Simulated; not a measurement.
# A computed series for Ca(OH)2: pressure series

Start from Ca(OH)2 (space group P-3m1, No. 164; a = 3.6233 Å, c = 5.0011 Å; layered).

Cell and atoms are relaxed at each pressure.

Levels (PAW): PBE (420 eV, no spin-orbit coupling); PBEsol (420 eV, spin-orbit coupling left out).

The base cell above is that of PBE; each level relaxes its own structures.

| case | shift of the gap caused by the change, PBE | shift of the gap caused by the change, PBEsol |
|---|---|---|
| pressure 1.8 GPa | +0.22 eV | ? |
| pressure 4.2 GPa | +0.42 eV | +0.35 eV |
| pressure 9 GPa | +0.73 eV | +0.64 eV |
| pressure 18 GPa | +1.17 eV | +1.05 eV |
| pressure 30 GPa | +1.09 eV | ? |
| pressure 45 GPa | +0.75 eV | ? |
| pressure 60 GPa | +0.44 eV | +0.09 eV |

Q: Some entries are withheld; estimate them.

A: 
- pressure 1.8 GPa, shift of the gap caused by the change, PBEsol: +0.17 eV
- pressure 30 GPa, shift of the gap caused by the change, PBEsol: +0.73 eV
- pressure 45 GPa, shift of the gap caused by the change, PBEsol: +0.38 eV

PBE lies above PBEsol in every row, by 0.05 eV to 0.37 eV. They disagree on the order of pressure 45 GPa and pressure 9 GPa and of 2 more pairs.

Load acts through the strain it causes; cell and atoms are relaxed under it. Stability against distortions was not tested. Competing high-pressure phases were not computed. No dispersion term is included, though the crystal is made of layers, chains or molecules, so its spacings can come out too wide.
